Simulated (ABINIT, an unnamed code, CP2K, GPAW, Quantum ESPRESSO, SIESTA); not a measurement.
**Code comparison for As (P-1, 2 atoms in the cell)**

Self-consistent single point.

```xyz
2
Lattice="1.8774 1.0839 3.7043 -1.8774 1.0839 3.7043 0.0000 -2.1678 3.7043" Properties=species:S:1:pos:R:3 pbc="T T T"
As    -0.0182    -0.0140     2.4756
As     0.0182     0.0140     8.6374
```

All programs got the same cell, k-point mesh and kind of occupations (in the unnamed code's words: kpoints.mp_grid.grid = 7 7 7; scf.occupations.method = fermi_dirac; scf.occupations.width = 0.0073 Ry); potentials, basis and cutoffs are each program's usual ones.

| code | model | pressure (GPa) | largest force (eV/Å) | cutoff |
|---|---|---|---|---|
| SIESTA | GGA PBE, numerical atomic orbitals DZP, PseudoDojo PBE standard norm-conserving potentials (rewritten from UPF to PSML) | 6.93 | 1.581 | grid 300 Ry |
| Quantum ESPRESSO | PBE, SSSP 1.1.2 precision (PBE) pseudopotentials | 2.77 | 0.690 | 45 Ry |
| ABINIT | PBE, PAW (JTH v2.0 PBE PAW) | 2.71 | 0.671 | 20 Ha |
| unnamed code | PBE, PAW files | 2.61 | 0.648 | 30.9 Ry |
| CP2K | PBE, GPW, DZVP-MOLOPT-SR-GTH basis, GTH-PBE potentials (GTH_POTENTIALS) | 3.28 | 0.824 | grid 400 Ry |
| GPAW | PBE, GPAW PAW datasets PBE (gpaw-data 1.0.1) | 2.83 | 0.705 | 600 eV |

The spread over the programs that give each value: pressure within 4.32 GPa; largest force from 0.648 to 1.581 eV/Å.

The starting cell comes from a database of computed structures (which also holds hypothetical and non-ambient phases and stackings), without a prior relaxation at this level. Its atoms were displaced at random from the sites of space group no. 166.

Why do the programs differ, and what cannot be compared?

Differences of this kind can come from the potentials, where these differ, and from what each basis and cutoff leave unconverged. The valence holds different numbers of electrons (SIESTA 30, Quantum ESPRESSO 10, ABINIT 30, the unnamed code 30, CP2K 10, GPAW 10). The zero of total energies and Fermi levels follows the potentials and each program's conventions, so they are not compared here. SIESTA and CP2K use small atom-centred bases, whose incompleteness enters pressures, forces and empty levels differently from a plane-wave cutoff. The unnamed code's pressure is given at a fixed set of plane waves, as the other plane-wave codes print theirs. The unnamed code's smearing width was typed in Ry to four decimals, so it matches the others to a few per cent. In the pressure, SIESTA (by 4.19) lies more than 1 GPa from the median of the plane-wave programs. In the force vectors, SIESTA (by 0.926) and CP2K (by 0.149) lie more than 0.08 eV/Å from the median of the plane-wave programs.

Left out of this page: PySCF and Elk (not drawn, or without a comparable value); FLEUR (unsound by tests on forces, stress, charge or solver warnings).

Keys are those of the unnamed code.
